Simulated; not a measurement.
A periodic cell of CuZn (B2 (CsCl type)) whose third vector is tilted, so that it holds one planar fault; atoms relaxed along the normal.

```xyz
10
Lattice="2.9645 0.0000 0.0000 0.0000 2.9645 0.0000 0.9882 0.0000 14.8224" Properties=species:S:1:pos:R:3 pbc="T T T"
Cu     0.0000     0.0000    13.8559
Zn     1.4822     1.4822     0.9164
Cu     0.0000     0.0000     2.3685
Zn     1.4822     1.4822     3.8027
Cu     0.0000     0.0000     5.2459
Zn     1.4822     1.4822     6.6951
Cu     0.0000     0.0000     8.1375
Zn     1.4822     1.4822     9.5832
Cu     0.0000     0.0000    11.0311
Zn     1.4822     1.4822    12.4758
```

k-points: Γ-centred 14×14×3 mesh; occupations: Fermi-Dirac, 0.10 eV; spin polarisation not allowed. No spin-orbit coupling.

**Question.** By how much is the crystal slipped, and what fault energy does PBE run with an electronic-structure code give against the unslipped cell?

**Answer.** On the {100} plane the upper crystal moved by 4/12 of <100>, a shift of (0.99, 0.00) Å; the fault energy is 811 mJ/m² at the held height of the stack.
